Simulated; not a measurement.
# Input and output of a self-consistent single point for SrGe2Rh2 (I4/mmm, 5 atoms in the cell) (unnamed code)

Level of theory: PBEsol, PAW files made with PBE (plane waves; the unnamed code).

The input file:

Unnamed-code input:
```yaml
# Sr(GeRh)2
crystal:
  lattice:
    - [-2.099185, 2.099185, 5.420205]
    - [2.099185, -2.099185, 5.420205]
    - [2.099185, 2.099185, -5.420205]
  atoms:
    - { symbol: Sr, position_ang: [0.000000, 0.000000, 0.000000] }
    - { symbol: Ge, position_ang: [-0.000000, 0.000000, 6.869243] }
    - { symbol: Ge, position_ang: [0.000000, -0.000000, 3.971167] }
    - { symbol: Rh, position_ang: [2.099185, 0.000000, 2.710103] }
    - { symbol: Rh, position_ang: [0.000000, 2.099185, 2.710103] }
kpoints:
  mp_grid: { grid: [7, 7, 7] }
hamiltonian:
  xc: pbesol
  pseudopotentials: { paw: { folder: ./paw }, kind: paw }
scf:
  occupations: { method: gaussian, width: 0.05 }
output:
  forces: true
  eigenvalues: true
  stress: true
```

Output (repeated stretches shortened):

```
WARN basis.ecutwfc = 420 eV, the default
WARN dft: RAYON_NUM_THREADS=1 ignored (pool sized by the plan → 1); use --threads N
basis.fft_grid_basis auto: the FFT boxes are laid along the combinations [[1, 0, 1], [0, 1, 1], [0, 0, 1]] of the cell's own vectors, 4.198, 4.198 and 6.180 Å …
Pseudopotentials: kind: paw
Pseudopotential: Sr, paw, valence charge 10
Pseudopotential: Ge, paw, valence charge 14
Pseudopotential: Rh, paw, valence charge 17
Crystal: 5 atoms, lattice volume = 95.538 Å³
Basis set: ecut = 420 eV, 1871 PW (Γ), FFT grids on a1+a3, a2+a3, a3, exchange–correlation on 60×60×90 points (8 copies of the dense FFT grid, shifted against one another)
Bands: 44, of which v1, the nominal top of the filled ones, is band 36 counted from 1 (35 counted from 0)
Symmetry: 16 space group operations
Space group: I4/mmm (ITA 139), of the structure as read, at distance tolerance 4.6e-5 Å
k-points: 40 of 343
PAW frozen core: Sr, regenerated for the run's functional, and the local potential with it
PAW frozen core: Ge, regenerated for the run's functional, and the local potential with it
PAW frozen core: Rh, regenerated for the run's functional, and the local potential with it
Initial density: superposition of atomic densities (chi_scale 0.1, normalization cell, long waves kept (reshape's long-wave potential 0.01 eV rms))
Initial wavefunctions: pseudopotential atomic-orbital guess
Eigensolver: davidson
Functional: x = pbesol(κ = 0.804, μ = 0.12345679012345678), c = pbesol(β = 0.046)
SCF iter   1: F=—  HF=-24688.477545 eV  |F-HF|=—  |Δ(HF+E_count)|=         —  Δρ=1.74e-1  dr2=5.79e1  ethr=3.10e-3  ⟨swp⟩=7.8  Hψ=8013  notcnv=0
all-band conjugate gradients solve this SCF's bands
preconditioner: auto → Kerker (q_TF=auto, 2.603 Å⁻¹)
SCF iter   2: F=—  HF=-24682.293050 eV  |F-HF|=—  |Δ(HF+E_count)|=    6.18e0  Δρ=6.98e-2  dr2=1.05e1  ethr=3.10e-3  ⟨swp⟩=3.1  Hψ=3892  notcnv=0  defer=79
SCF iter   3: F=—  HF=-24680.955739 eV  |F-HF|=—  |Δ(HF+E_count)|=    1.34e0  Δρ=1.33e-2  dr2=4.83e-1  ethr=3.10e-3  ⟨swp⟩=3.3  Hψ=2789  notcnv=0  defer=100
SCF iter   4: F=—  HF=-24680.854257 eV  |F-HF|=—  |Δ(HF+E_count)|=   1.01e-1  Δρ=3.83e-3  dr2=2.49e-2  ethr=6.71e-4  ⟨swp⟩=3.2  Hψ=2616  notcnv=0  defer=109
SCF iter   5: F=—  HF=-24680.849604 eV  |F-HF|=—  |Δ(HF+E_count)|=   4.65e-3  Δρ=1.62e-3  dr2=6.38e-3  ethr=3.46e-5  ⟨swp⟩=2.0  Hψ=2981  notcnv=0  defer=109
SCF iter   6: F=—  HF=-24680.846957 eV  |F-HF|=—  |Δ(HF+E_count)|=   2.65e-3  Δρ=8.32e-4  dr2=1.78e-3  ethr=8.87e-6  ⟨swp⟩=2.0  Hψ=2633  notcnv=0  defer=109
SCF iter   7: F=—  HF=-24680.846260 eV  |F-HF|=—  |Δ(HF+E_count)|=   6.97e-4  Δρ=3.16e-4  dr2=1.37e-4  ethr=2.48e-6  ⟨swp⟩=2.0  Hψ=2719  notcnv=0  defer=109
SCF iter   8: F=—  HF=-24680.846243 eV  |F-HF|=—  |Δ(HF+E_count)|=   1.69e-5  Δρ=7.44e-5  dr2=6.39e-6  ethr=1.90e-7  ⟨swp⟩=2.0  Hψ=2355  notcnv=0  defer=109
SCF iter   9: F=—  HF=-24680.846239 eV  |F-HF|=—  |Δ(HF+E_count)|=   4.15e-6  Δρ=2.08e-5  dr2=4.05e-7  ethr=8.88e-9  ⟨swp⟩=2.0  Hψ=2247  notcnv=0  defer=109
SCF iter  10: F=-24680.846239 eV  HF=-24680.846239 eV  |F-HF|=7.89e-9  |Δ(HF+E_count)|=   4.89e-8  Δρ=6.87e-6  dr2=5.01e-8  ethr=1.39e-10  ⟨swp⟩=13.5  Hψ=9099  notcnv=0
SCF 1 converged in 10 iterations: F = -24680.846239 eV  dr2 = 5.01e-8
SCF converged after 10 iterations
Free energy (F): -24680.846239 eV
Harris-Foulkes:  -24680.846239 eV  (|F-HF|=7.89e-9)
Internal energy: -24680.843680 eV  (E = F + TS)
E sigma→0 (E₀):  -24680.844960 eV
Entropy (-TS):   -0.002559 eV (-0.512 meV/atom)
Fermi energy:    13.685604 eV
--- Per-component energies (eV) ---
  E_band       = -652.185111
  E_kinetic    = 1497.338211
  E_local      = -9638.223691  (includes V_loc(G=0)·N_el)
  E_nonlocal   = 1276.079122
  E_hartree    = 4106.325816
  E_xc         = -718.982241
  E_vxc        = -793.422140  (∫ρ·V_xc dr)
  E_paw        = -13666.450227  (= ΣΔE_a)
  E_vpaw       = -1206.611617  (= ΣTr[D̂ρ^β])
  E_aug_tail   = 0.000315  (compensation charges beyond the density's cutoff)
  E_ewald      = -7539.453609
  E_core_change = 2.522625  (= ΣΔE_core)
  E_smearing   = -0.002559  (= −TS)
  E_closure    = -0.000000  (closes the sum)
  Σ components = -24680.846239   (vs F -24680.846239, Δ=0.00e0)
--- Forces (eV/Å), atoms counted from 1 ---
  atom   1  Sr     0.00000000     0.00000000    -0.00000000
  atom   2  Ge    -0.00000000    -0.00000000    -0.05844424
  atom   3  Ge     0.00000000    -0.00000000     0.05844424
  atom   4  Rh     0.00000000     0.00000000     0.00000000
  atom   5  Rh     0.00000000     0.00000000     0.00000000
  max |Σ_I F_I| component: 5.05e-17 eV/Å
--- Stress (GPa, compression-positive) ---
       -2.511148       0.000000      -0.000000
        0.000000      -2.511148      -0.000000
        0.000000      -0.000000      -2.194389
  P = ⅓ Tr σ = -2.4056 GPa (-24.056 kbar)
  The stress holds the Pulay correction. Without it, at fixed plane waves, as pw.x and ABINIT print it: P = -2.4606 GPa
--- Band table (eV; the first three rows and the last of 40) ---
  k-point 0: bands = ["-64.7876", "-64.7662", "-32.8426", "-32.8426", "-32.7093", "-32.7093", "-32.6334", "-32.6039", "-21.2866", "-10.7541", "-10.7418", "-10.7418", "-10.7204", "-10.7204", "-10.7094", "-10.7065", "-10.6945", "-10.6924", "-10.6830", [...]
  k-point 1: bands = ["-64.7855", "-64.7682", "-32.8459", "-32.8153", "-32.7379", "-32.7069", "-32.6304", "-32.6065", "-21.2838", "-10.7542", "-10.7432", "-10.7428", "-10.7222", "-10.7213", "-10.7081", "-10.7064", "-10.6941", "-10.6920", "-10.6837", [...]
  k-point 2: bands = ["-64.7810", "-64.7726", "-32.8531", "-32.8017", "-32.7536", "-32.7015", "-32.6238", "-32.6124", "-21.2774", "-10.7543", "-10.7470", "-10.7449", "-10.7261", "-10.7230", "-10.7061", "-10.7057", "-10.6938", "-10.6905", "-10.6851", [...]
  k-point 39: bands = ["-64.7865", "-64.7672", "-32.8365", "-32.8361", "-32.7164", "-32.7160", "-32.6319", "-32.6052", "-21.2846", "-10.7542", "-10.7432", "-10.7422", "-10.7213", "-10.7201", "-10.7115", "-10.7038", "-10.6941", "-10.6895", [...]
```

The run converged in 10 iterations.

The starting cell comes from a database of computed structures (which also holds hypothetical and non-ambient phases and stackings), without a prior relaxation at this level. Spin polarisation is off. The unnamed code's pressure includes its estimate of the finite-basis (Pulay) stress.
